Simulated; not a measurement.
ZnO (F-43m): band-edge transport data

Data:

```
ZnO
1.0
    0.00000     2.26420     2.26420
    2.26420     0.00000     2.26420
    2.26420     2.26420     0.00000
Zn O
1 1
Cartesian
  0.00000   0.00000   0.00000
  3.39630   3.39630   3.39630
```

Computed with PBEsol with spin-orbit coupling, rigid bands (plane waves, PAW). Condition of this run: hydrostatic pressure 2 GPa (the target of the relaxation). Geometry: cell and atoms relaxed with PBEsol, then loaded as said.

```yaml
band_gap: 0.59 eV
electron conductivity mass (300 K, dilute): 0.141 mₑ
hole conductivity mass (300 K, dilute): 1.78 mₑ
effective density of states N_c (300 K): 1.2e18 cm⁻³
effective density of states N_v (300 K): 8.4e19 cm⁻³
density_of_states_mass_electrons: 0.131 mₑ
density_of_states_mass_holes: 2.2 mₑ
Seebeck coefficient, n-type 1e19 cm⁻³, 300 K: -86 μV/K
best n-type power factor at 300 K for τ = 10 fs (best axis; densities from 1e16 to 1e21 cm⁻³ tried, whether or not they can be reached): 1.34 μW/(cm·K²) at 3e18 cm⁻³
Seebeck coefficient, p-type 1e19 cm⁻³, 300 K: 465 μV/K
```

Rigid bands; masses and Seebeck coefficients take one relaxation time τ for all states and one kind of carrier; polarons and phonon drag are left out.
